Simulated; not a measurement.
**How far PBE and PBEsol part for hypothetical diamond B, uniaxial strain ε_xx = −0.71 %**

Take B in the diamond structure (space group Fd-3m, No. 227; a = 4.052 Å; a hypothetical phase, not in the database extracts checked; relaxed with 0.1 eV smearing) as the base. Axes: x, y, z lie along the cube axes.

(Cell as relaxed with PBE.)

Levels (PAW): PBE (420 eV, no spin-orbit coupling); PBEsol (420 eV, spin-orbit coupling left out).

Each level relaxes its own structure.

```tsv
base	PBE	PBEsol
volume per atom	8.32 Å³	8.20 Å³
lattice parameter a	4.052 Å	4.033 Å
band gap	zero	zero
```

The change: the cell is compressed by 0.71 % along x with no lateral relaxation; the atoms relax in the strained cell.

```json
[
 {"quantity": "energy relative to the base (free energy F)", "PBE": "+0.1 meV/atom", "PBEsol": "+0.2 meV/atom"},
 {"quantity": "shortest interatomic distance", "PBE": "1.750 Å", "PBEsol": "1.742 Å"},
 {"quantity": "stress (xx, yy, zz, yz, xz, xy; compression positive)", "PBE": "(0.8, 1.5, 1.5, 0.0, 0.0, 0.0) GPa", "PBEsol": "(0.8, 1.6, 1.6, 0.0, 0.0, 0.0) GPa"}
]
```

PBE's shortest interatomic distance lies 0.008 Å above PBEsol's (0.5 %). Neither level is exact; PBEsol is the comparison here, not a measurement.

The energies of the two levels differ by far less than their last printed digit; the apparent gap is rounding. At both levels the compression raises the stress more across x than along it, so C12 exceeds C11: the cubic cell is elastically unstable against a tetragonal distortion. Stability against other distortions was not tested.
